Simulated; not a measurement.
# Pressure series in Cs2Se

Consider Cs2Se (space group Pnma, No. 62; a = 8.782 Å, b = 5.438 Å, c = 10.675 Å; a cell from a computed database, its experimental status unchecked).

Cell and atoms are relaxed at each pressure.

All numbers come from an electronic-structure code, PBEsol, PAW, cutoff 420 eV, no spin-orbit coupling.

Computed cases, in order: 0 GPa (base); pressure 1.8 GPa; pressure 9 GPa; pressure 18 GPa; pressure 30 GPa.

Task: Between which two neighbouring cases does the gap turn between direct and indirect?

Result: Between 0 GPa (base) (1.95 eV, direct at Γ) and pressure 1.8 GPa (2.30 eV, indirect, k = (0, 0.400, 0) in the run's primitive reciprocal basis → Γ). The whole series: 0 GPa (base): 1.95 eV, direct at Γ; pressure 1.8 GPa: 2.30 eV, indirect, k = (0, 0.400, 0) in the run's primitive reciprocal basis → Γ; pressure 9 GPa: 2.27 eV, indirect, Y–Γ (25 % along) → Γ; pressure 18 GPa: 1.86 eV, indirect, Y–Γ (25 % along) → Γ; pressure 30 GPa: 1.84 eV, indirect, k = (0, 0.400, 0) in the run's primitive reciprocal basis → k = (0, 0, 1/3) in the run's primitive reciprocal basis.

Already at 1.8 GPa the cell is strongly reshaped: a shrinks from 8.78 to 7.71 Å while b grows from 5.44 to 5.54 Å. The turn to an indirect gap thus comes with a large structural rearrangement, not with a mild even squeeze. From pressure 9 GPa on, the axis ratios lie over 15 % from the base's, so the cell there is far from its starting form. At 9 and 18 GPa it has in effect become the hexagonal Ni2In-type structure, so the series isn't the compression of one unchanged structure. Load acts through the strain it causes; cell and atoms are relaxed under it. Whether these cells are dynamically stable was not tested. Other high-pressure phases were not computed.
